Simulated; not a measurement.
(Al,Ga)As: AlGaAs$_{2}$

A 32-atom cell of (Al,Ga)As started in the zinc blende structure, site fractions Al 0.500, Ga 0.500, short-range order 0.00 in the first shell of the mixed sites (0 is random, a negative value favours unlike neighbours), space group C2 at the end.

The mixing enthalpy is taken against the end members in the zinc blende type, relaxed in the same cell and mesh.

Level of theory: PBE (plane waves to 420 eV, PAW). Scalar-relativistic, without spin–orbit coupling; PBE gaps are too small against experiment. Its k-point mesh 3×3×3, Fermi–Dirac width 0.01 eV.

volume per atom: 23.60 Å³
As–Ga bonds: 2.488 Å on average, from 2.486 to 2.491 (32)
Al–As bonds: 2.480 Å on average, from 2.479 to 2.482 (32)
mixing enthalpy per site of the mixed sublattice: 6 meV
departure of the mean lattice parameter from Vegard's line: under 0.15 %, inside the noise of the relaxations
PBE gap over the mesh and listed points off it: 0.94 eV

```
CELL_PARAMETERS angstrom
     -5.73610     5.73665     5.73626
      5.73722    -5.73665     5.73738
      5.73610     5.73665    -5.73626
ATOMIC_POSITIONS crystal
  Ga 0.99965 0.24965 0.74960
  Al 0.99985 0.49982 0.49972
  Al 0.00024 0.74963 0.24981
  Ga 0.24993 0.00006 0.74992
  Al 0.99988 0.99986 0.00020
  Al 0.25018 0.25037 0.50061
  Ga 0.25013 0.50000 0.25011
  Al 0.50033 0.75024 0.75082
  Ga 0.24994 0.75035 0.00000
  Ga 0.49986 0.99994 0.49988
  Ga 0.49980 0.25020 0.24993
  Al 0.74990 0.50018 0.75003
  Ga 0.50011 0.50000 0.00013
  Ga 0.74973 0.74980 0.49960
  Al 0.75034 0.00014 0.25003
  Al 0.75058 0.24976 0.00009
  As 0.24986 0.50000 0.99986
  As 0.24984 0.74925 0.74910
  As 0.24918 0.00000 0.49918
  As 0.50088 0.24995 0.99990
  As 0.24923 0.24924 0.25015
  As 0.50000 0.50009 0.74940
  As 0.49995 0.75005 0.50093
  As 0.75010 0.00000 0.00010
  As 0.50078 0.00016 0.24999
  As 0.74985 0.25075 0.75059
  As 0.75062 0.50000 0.50062
  As 0.99922 0.74994 0.99990
  As 0.75091 0.75076 0.24999
  As 0.99983 0.99984 0.75062
  As 0.99996 0.25006 0.49928
  As 0.99931 0.49991 0.24991
```
